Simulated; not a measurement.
**Response to strain in MgO**

Base system: MgO in the rock salt structure (space group Fm-3m, No. 225; a = 4.254 Å). Axes: x, y, z lie along the cube axes.

Strains are applied to the cell and any free atomic positions relax.

Level of theory: PBE, PAW, 420 eV (no SOC).

```
uniaxial strain ε_zz (%)  band gap (eV)
------------------------  -------------
-3                                 4.72
-2.5                               4.68
-2                                 4.64
-1.5                               4.59
-1                                    ?
-0.5                               4.50
0                                  4.46
```

Problem. Fit E_g = E₀ + Dε (ε in %) to the rows shown and predict the withheld row.

Solution. Least squares on the printed values gives E₀ = 4.46 eV, D = -88.1 meV per % of strain (largest residual 0.00 eV); this predicts 4.55 eV, and the run gives 4.55 eV, in agreement.

Stability against distortions was not tested.
